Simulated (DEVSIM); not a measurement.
Device: TiN/SiON/p-GaSb capacitor, at 300 K.

| layer (left to right) | material | thickness (nm) | Na (cm⁻³) |
|---|---|---|---|
| 1 | SiON | 6.00 | - |
| 2 | GaSb | 6500 | 8.4e14 |

Metal gate on the left, work function 4.7 eV. Fixed charge at the semiconductor interface 0 cm⁻² (in units of +e); no interface traps.

The device is made up for the run: typed textbook-type constants, with dimensions and the other settings drawn at random. Values at 300 K.

```tsv
parameter	SiON	GaSb
gap (eV)	7	0.726
affinity (eV)	1.4	4.06
permittivity	5.5	15.7
Nc (cm⁻³)	-	2.1e17
Nv (cm⁻³)	-	1.8e19
```

Model (solved in DEVSIM): 1D Poisson equation in equilibrium, Boltzmann statistics, complete ionisation; no quantum confinement or tunnelling. Metal contacts follow the ideal Schottky-Mott rule: no Fermi-level pinning, no interface dipoles.

Tabulate band edges, carrier densities and field at 0.4 V on the gate.

Energies count from the Fermi level of the right contact; mesh points crowd at the junctions.

| x (μm) | Ec (eV) | Ev (eV) | n (cm⁻³) | p (cm⁻³) | field (V/cm) |
|---|---|---|---|---|---|
| 0.000 | 2.900 | -4.100 | < 1e2 | < 1e2 | 17000 |
| 0.001227 | 2.902 | -4.098 | < 1e2 | < 1e2 | 17000 |
| 0.003294 | 2.906 | -4.094 | < 1e2 | < 1e2 | 17000 |
| 0.005095 | 2.909 | -4.091 | < 1e2 | < 1e2 | 17000 |
| 0.006705 | 0.251 | -0.475 | 1.3e13 | 1.9e11 | 6100 |
| 0.009046 | 0.252 | -0.474 | 1.2e13 | 2.0e11 | 6100 |
| 0.01465 | 0.256 | -0.470 | 1.1e13 | 2.3e11 | 6000 |
| 0.03387 | 0.267 | -0.459 | 6.9e12 | 3.5e11 | 5800 |
| 0.07257 | 0.289 | -0.437 | 2.9e12 | 8.2e11 | 5500 |
| 0.1576 | 0.332 | -0.394 | 5.6e11 | 4.3e12 | 4600 |
| 0.3613 | 0.406 | -0.320 | 3.1e10 | 7.7e13 | 2700 |
| 1.059 | 0.467 | -0.259 | 3.0e9 | 8.0e14 | 78 |
| 2.465 | 0.468 | -0.258 | 2.9e9 | 8.4e14 | ≈ 0 |
| 4.552 | 0.468 | -0.258 | 2.9e9 | 8.4e14 | ≈ 0 |
| 5.868 | 0.468 | -0.258 | 2.9e9 | 8.4e14 | ≈ 0 |
| 6.224 | 0.468 | -0.258 | 2.9e9 | 8.4e14 | ≈ 0 |
| 6.386 | 0.468 | -0.258 | 2.9e9 | 8.4e14 | ≈ 0 |
| 6.453 | 0.468 | -0.258 | 2.9e9 | 8.4e14 | ≈ 0 |
| 6.490 | 0.468 | -0.258 | 2.9e9 | 8.4e14 | ≈ 0 |
| 6.499 | 0.468 | -0.258 | 2.9e9 | 8.4e14 | ≈ 0 |
| 6.504 | 0.468 | -0.258 | 2.9e9 | 8.4e14 | ≈ 0 |
| 6.506 | 0.468 | -0.258 | 2.9e9 | 8.4e14 | ≈ 0 |
